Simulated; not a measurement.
Start from a 12-atom supercell of WS$_{2}$ in the 2H-MoS2 type structure (space group P6_3/mmc, No. 194; a = 3.115 Å, c = 11.773 Å; layered, stacked along the Cartesian z axis) at its relaxed geometry.

Method: PBEsol-D3(BJ) (PAW, scalar-relativistic without spin-orbit coupling).

For the base:

| Quantity | Value |
|---|---|
| Mean distance from the defect site to its nearest host atoms | 2.39 Å |
| Pressure | 0.0 GPa |

One thing is altered: one S atom is replaced by Se, atoms relaxed at fixed cell, starting from a slightly rattled geometry.

Q: Predict the new mean distance from the defect site to its nearest host atoms.

A: The mean distance from the defect site to its nearest host atoms goes up by 0.11 Å (2.39 Å → 2.50 Å).

Q: What happens to the largest displacement of a host atom from its site in the perfect cell?

A: The largest displacement of a host atom from its site in the perfect cell is 0.07 Å.

Q: Predict the new pressure.

A: The pressure goes from zero to 1.4 GPa.

In so small a cell the defect repeats every few ångströms: this is an ordered compound, not a dilute defect. The defect cell was run spin-polarised and ends with 0.0 μB, as expected when Se replaces isovalent S in a non-magnetic semiconductor.
